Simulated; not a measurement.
Band offset of AlN/GaN (110) on SiC by the potential line-up, from a (110) superlattice of 4 layers of AlN and 10 of GaN (both in the zinc blende type), in-plane lattice that of SiC; the cell holds Al4N14Ga10 (AlN and GaN held in this type, which need not be the stable form). Offsets are the edge of GaN less that of AlN.

Levels used, each named beside its values: PBE (plane waves to 420 eV, PAW); HSE06 (plane waves to 420 eV, PAW). Geometries and values that name no level are of the first. Spin–orbit coupling is left out; PBE gaps are too small against experiment. Its k-point mesh 8×6×1, Fermi–Dirac width 0.01 eV. HSE06 ran on meshes of its own (6×5×6); its edges and gaps are taken over the mesh and over extra points off it, mostly where PBE has its edges.

```
quantity (eV)                                          AlN    GaN
---------------------------------------------------  -----  -----
valence edge over the bulk's mean potential (HSE06)  2.579  3.946
conduction edge over the same (HSE06)                7.079  6.844
```

In the superlattice the mean electrostatic potential energy in GaN lies -0.287 eV against that in AlN (PBE).

Q: Work out the offsets and the type of alignment.

A: Valence: 3.946 − (2.579) + (-0.287) = +1.08 eV. Conduction: 6.844 − (7.079) + (-0.287) = -0.52 eV. The junction is type I (straddling).
